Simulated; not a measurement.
# Effect of uniaxial strain ε_zz = −3.00 % on Pb

Consider Pb in the fcc (Cu type) structure (space group Fm-3m, No. 225; a = 5.040 Å; relaxed with 0.1 eV smearing). Axes: x, y, z lie along the cube axes.

It is then changed as follows: the cell is compressed by 3.00 % along z with no lateral relaxation; the atoms relax in the strained cell.

The values are results of PBE/PAW, no spin-orbit coupling, not measurements. Settings: 23×23×23 k-points, 0.1 eV Fermi–Dirac smearing.

The volume per atom drops by 0.96 Å³ (32.01 Å³ → 31.05 Å³) and the space group goes from Fm-3m (No. 225) to I4/mmm (No. 139). The shortest interatomic distance drops by 0.053 Å (3.564 Å → 3.511 Å) and the energy rises by 4.5 meV/atom. The pressure (mean of the normal stresses, compression positive) goes from zero to 1.3 GPa and the band gap remains zero. The stress (xx, yy, zz, yz, xz, xy; compression positive) comes out as (1.2, 1.2, 1.6, 0.0, 0.0, 0.0) GPa.

Final structure:

```yaml
crystal:
  lattice:
    - [0.00000, 2.52000, 2.44440]
    - [2.52000, 0.00000, 2.44440]
    - [2.52000, 2.52000, 0.00000]
  atoms:
    - { symbol: Pb, position: [0.00000, 0.00000, 0.00000] }
```

Cost of the whole job for the changed cell (relaxation, final SCF and bands): very roughly 15 core-seconds.

Whether these cells are dynamically stable was not tested.
